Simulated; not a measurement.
Start from FeO in the rock salt structure (space group Fm-3m, No. 225; a = 4.309 Å; ferromagnetic). Axes: x, y, z lie along the cube axes.

Method: plane-wave PAW DFT at the PBE level (unnamed code 420 eV), no SOC.

Before the change:

* **Largest site moment**: 3.45 μB
* **Shortest interatomic distance**: 2.154 Å

The change: a free-standing slab of 2 layers (4 atoms, 2 a layer) is cut normal to the z axis, with 15 Å of vacuum and the in-plane cell held at bulk.

Task: How does this affect the excess energy per area of both faces?

Result: The excess energy per area of both faces (slab less bulk energy over the cell's area: twice a surface energy) comes out as 0.9 J/m² (uncertain by up to 0.07 J/m²).

Task: How does this affect the largest site moment?

Result: The largest site moment shrinks by 0.08 μB (3.45 μB → 3.37 μB).

Task: What does the calculation give for the shortest interatomic distance after the change?

Result: The shortest interatomic distance shrinks by 0.054 Å, from 2.154 Å to 2.100 Å.

The excess energy carries the mismatch between the slab's and the bulk's meshes. Whether these cells are dynamically stable was not tested. No Hubbard U is applied and the magnetic state is the run's own (FeO ferromagnetic); other magnetic orders, which need larger cells, were not tried and can change the gap. In its common phase, real FeO is an antiferromagnetic insulator at low temperature.
